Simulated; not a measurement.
Base system: MgTe in the wurtzite structure (space group P6_3mc, No. 186; a = 4.608 Å, c = 7.501 Å). Axes: x lies along a and z along c of the hexagonal cell.

Level of theory: Kohn–Sham DFT with the PBE functional, run with PAW and 420 eV plane waves, spin-orbit coupling left out.

Before the change:

```
Quantity                            Value
-----------------------------  ----------
Shortest interatomic distance  5.324 bohr
Pressure                         0.00 GPa
```

Perturbation: a pure shear with ε_xy = ε_yx = -0.0069; the atoms relax in the strained cell.

Task: Predict the new largest internal atomic displacement.

Result: The largest internal atomic displacement comes out as 0.018 Å.

Task: Predict the new energy relative to the base.

Result: The energy hardly moves.

Task: How does this affect the shortest interatomic distance?

Result: The shortest interatomic distance decreases by 0.0056 bohr, from 5.324 bohr to 5.319 bohr.

Task: What does the calculation give for the pressure after the change?

Result: The pressure (mean of the normal stresses, compression positive) stays essentially unchanged (0.00 GPa against -0.01 GPa).

No phonon test of stability was made.
